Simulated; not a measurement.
**By hand: formation energy of H_i in Nb (bcc, Im-3m)**

Consider the formation energy of H_i in Nb (bcc, Im-3m). Reaction: 54 Nb (bcc) + 1/2 H2 (gas) → cell A.

A: a supercell of 54 sites of Nb (bcc, Im-3m) with H off the lattice sites (4 Nb at 1.92 Å); spin state with PBE: run without spin.

Method: PAW, neutral cells at 0 K with nuclei at rest, on structures from PBE. The program runs with its PAW set soft_1. Other levels take these structures. The lattices are those relaxed with PBE, so at other levels the solids can be strained, which adds to the spread. Larger cells are relaxed from a start prepared with the learned potential CHGNet, on a coarser mesh till forces fall under 0.03 eV/Å, which some starts already meet. A dispersion term (D3(BJ), or D4 for r2SCAN) was computed beside these levels and is taken off wherever the name lacks it. Mesh and cell size may move defect energies by 0.1 eV or more. Cell A has symmetry P-4m2 and got no random move, so less symmetric positions, which may lie lower, weren't tried.

Total energies of the cells in eV, at zero smearing width. They compare only within one column; the weights balance every element.

```json
[
 {"cell": "A: Nb:H_i", "atoms": "55", "weight": "+1", "r2SCAN": "-246453.92036", "PBE+D3(BJ)": "-245880.97562"},
 {"cell": "Nb (bcc)", "atoms": "54", "weight": "−1", "r2SCAN": "-246437.46574", "PBE+D3(BJ)": "-245864.49194"},
 {"cell": "H2 (gas)", "atoms": "2", "weight": "−1/2", "r2SCAN": "-31.88931", "PBE+D3(BJ)": "-31.74649"}
]
```

r2SCAN: (-246453.92036) − (-246437.46574) − 1/2 × (-31.88931) = -0.510 eV.

PBE+D3(BJ): (-245880.97562) − (-245864.49194) − 1/2 × (-31.74649) = -0.610 eV.
